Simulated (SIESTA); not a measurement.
## Short convergence ladders for a (110) slab of CdTe (cut from a parent of space group no. 216; 8 atoms in the cell)

```xyz
8
Lattice="6.4994 0.0000 0.0000 0.0000 4.5958 0.0000 0.0000 0.0000 20.8937" Properties=species:S:1:pos:R:3 pbc="T T T"
Cd     0.0000     1.1489     9.2979
Cd     3.2497     3.4468     7.0000
Cd     0.0000     1.1489    13.8937
Cd     3.2497     3.4468    11.5958
Te     1.6249     1.1489     7.0000
Te     4.8746     3.4468     9.2979
Te     1.6249     1.1489    11.5958
Te     4.8746     3.4468    13.8937
```

Base method: SIESTA 5.4.2 with GGA PBE, numerical atomic orbitals DZP, PseudoDojo PBE standard norm-conserving potentials (rewritten from UPF to PSML).

Base settings: XC.functional = GGA; XC.authors = PBE; potentials = PseudoDojo PBE standard; PAO.BasisSize = DZP; PAO.EnergyShift = 0.01 Ry; MeshCutoff = 350 Ry; kgrid.MonkhorstPack = 2 3 1; OccupationFunction = FD; ElectronicTemperature = 0.05 eV; MaxSCFIterations = 150.

Core times come from one kind of shared machine, to one figure; runs under 30 s give none. Along the k-point ladder their scatter hides any trend with the mesh, so they don't show what a denser mesh costs.

**The vacuum**

The mesh stays at the base's, so the ladder's end is converged at best in this setting alone.

Only quantities that move along the ladder and can be compared are tabulated; forces are left out, as grid noise moves with the cell; the gap is left out on so coarse a mesh.

| vacuum between outermost atoms (Å) | free energy less the last step's (meV/atom) |
|---|---|
| 3.0 | -146.15 |
| 4.0 | -38.39 |
| 5.0 | -2.75 |
| 6.0 | -1.00 |
| 7.0 | -0.63 |
| 8.0 | -0.08 |
| 10.0 | -0.17 |
| 12.0 | -0.12 |
| 14.0 | -0.09 |
| 17.0 | -0.17 |
| 20.0 | 0.06 |
| 25.0 | -0.18 |
| 30.0 | 0.00 |

Smallest vacuum between outermost atoms (Å) that holds the free energy within 5 meV/atom of the last step, with all finer ones: 5.0; the step before is off by 38 meV/atom.

**The k-point mesh**

Only quantities that move along the ladder and can be compared are tabulated.

| kgrid.MonkhorstPack | free energy less the last step's (meV/atom) | largest difference of a force vector from the last step's (eV/Å) | core time / last (rough) |
|---|---|---|---|
| 1 2 1 | 98.32 | 0.194 | 0.7 |
| 2 2 1 | 103.17 | 0.136 | 0.7 |
| 2 3 1 | 21.01 | 0.039 | 0.8 |
| 3 4 1 | 5.38 | 0.010 | 0.8 |
| 3 5 1 | 1.70 | 0.005 | 0.9 |
| 4 5 1 | 1.56 | 0.003 | 0.9 |
| 5 6 1 | 0.51 | 0.001 | 0.6 |
| 5 7 1 | 0.18 | 0.000 | 0.8 |
| 6 9 1 | 0.03 | 0.000 | 0.8 |
| 7 10 1 | 0.01 | 0.000 | 0.6 |
| 8 12 1 | 0.00 | 0.000 | 0.4 |
| 10 14 1 | 0.00 | 0.000 | 1 |

Coarsest kgrid.MonkhorstPack that holds the forces within 0.02 eV/Å of the last step, with all finer ones: 3 4 1; the step before is off by 0.039 eV/Å.

Coarsest kgrid.MonkhorstPack that holds the free energy within 5 meV/atom of the last step, with all finer ones: 3 5 1; the step before is off by 5.4 meV/atom.

**The cutoff of the real-space grid**

The mesh stays at the base's, so the ladder's end is converged at best in this setting alone.

Only quantities that move along the ladder and can be compared are tabulated; the gap is left out on so coarse a mesh.

| MeshCutoff | free energy less the last step's (meV/atom) | largest difference of a force vector from the last step's (eV/Å) | core time / last (rough) |
|---|---|---|---|
| 175 Ry (191 Ry used) | -12.93 | 0.010 | – |
| 210 Ry (233 Ry used) | -6.95 | 0.007 | 0.2 |
| 245 Ry (253 Ry used) | -5.56 | 0.002 | 0.3 |
| 298 Ry (301 Ry used) | -3.14 | 0.002 | 0.2 |
| 350 Ry (365 Ry used) | -1.99 | 0.002 | 0.4 |
| 420 Ry (462 Ry used) | -0.94 | 0.003 | 0.4 |
| 525 Ry (525 Ry used) | -0.66 | 0.001 | 0.6 |
| 700 Ry (763 Ry used) | 0.00 | 0.000 | 1 |

State of the free energy at the end of the ladder: still drifting one way, by 0.94 meV/atom over the last two steps, so the last step is no safe reference.

On the base run: the starting cell has typed, rounded lattice constants, without a prior relaxation at this level. The slab is cut from that crystal, and its faces are unrelaxed. Its lattice was rescaled by up to half a per cent. Spin polarisation is off, though cut faces can carry moments; a gap of a slab can lie between surface states. Values carry the incompleteness of an atom-centred basis. In the base run, forces exceed 1 eV/Å.
